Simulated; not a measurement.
zinc blende GaN, (111) cell, strained to BAs (GaN held in this type, which need not be the stable form; held in plane at the lattice of BAs): strain +5.74 and +5.74 % in plane, -2.12 % along the normal after relaxing.

```xyz
6
Lattice="3.4008 0.0000 0.0000 -1.7004 2.9452 0.0000 0.0000 0.0000 7.7111" Properties=species:S:1:pos:R:3 pbc="T T T"
Ga     0.0000     0.0000    -0.0211
N      0.0000     0.0000     1.9489
Ga     0.0000     1.9635     2.5492
N      0.0000     1.9635     4.5193
Ga     1.7004     0.9817     5.1196
N      1.7004     0.9817     7.0897
```

Methods: PBE (plane waves to 420 eV, PAW); PBE with spin-orbit coupling (plane waves to 420 eV, PAW); HSE06 (plane waves to 420 eV, PAW). Geometries and values that name no level are of the first. Values not marked SOC have no spin–orbit coupling; PBE gaps are too small against experiment. Its k-point mesh 12×12×4, Fermi–Dirac width 0.01 eV. HSE06 ran on meshes of its own (9×9×3); its edges and gaps are taken over the mesh and over extra points off it, mostly where PBE has its edges.

All levels ran on one geometry.

```csv
level,mesh,gap (eV),valence edge over the mean potential (eV),conduction edge (eV)
PBE,12×12×4,0.66,3.48,4.14
HSE06,9×9×3,___,___,___
PBE+SOC,12×12×4,0.66,3.48,4.14
```

Q: Some entries are withheld; supply them.

A: 
- HSE06, gap (eV): 1.78
- HSE06, valence edge over the mean potential (eV): 2.70
- HSE06, conduction edge (eV): 4.47
